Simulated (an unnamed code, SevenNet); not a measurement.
For LaSi2 (I4₁/amd, No. 141), the machine-learned potential SevenNet-0 (trained on PBE and PBE+U data) gives:

```
Item                    Value
-------------------  --------
lattice parameter a   4.290 Å
lattice parameter c  14.109 Å
```

Task: What does PBE-D3(BJ) (PAW; the unnamed code) give for the same quantities?

Result: 
- lattice constant a: 4.262 Å (decreases by 0.7 %)
- lattice parameter c: 13.815 Å (shrinks by 2.1 %)

Changes are worked out from the printed values.

Unless a cell is named, each level is at its own relaxed cell (SevenNet-0 21.64, PBE-D3(BJ) 20.91 Å³/atom).

The unnamed code's density-functional and Hartree–Fock values are scalar-relativistic unless marked +SOC, with PAW data made under PBE.
